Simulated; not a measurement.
F on the 1x1 (100) surface of rock-salt HfC (cut with top plane C + Hf), one in a 1x1 cell, energies for each (10.8 Å²). Energies are against ½ F2(g), without zero-point or thermal terms; each row is named by its start.

Calculation: PBE (plane waves to 420 eV, PAW).

Set-up: 9 atoms, 7.0 Å thick at the start under the adsorbate (thin: gaps and levels are the slab's own); mesh 8x8x1; 0.1 eV smearing; dipole correction on; 4 atoms held, the rest relaxed; each run with such symmetry as its start has; no spin, no spin-orbit, no U, no dispersion correction.

A negative adsorption energy means that the adsorbate is more stable on the surface than in its reference. Heights count from the host atoms within 0.3 Å of the top one.

```csv
starting site,E_ads (eV),height (Å),nearest host atom (Å),bonded to,Δ work function (eV),lateral drift (Å)
top C,-1.20,1.72,C 1.61,C,1.47,0.0
top Hf,-2.90,1.89,Hf 1.89,Hf,4.83,0.0
hollow C-C-Hf-Hf,-2.61,1.54,Hf 2.25,Hf,2.82,0.0
bridge C-Hf (span 2.3 Å),-2.90,1.89,Hf 1.89,Hf,4.83,1.1
```
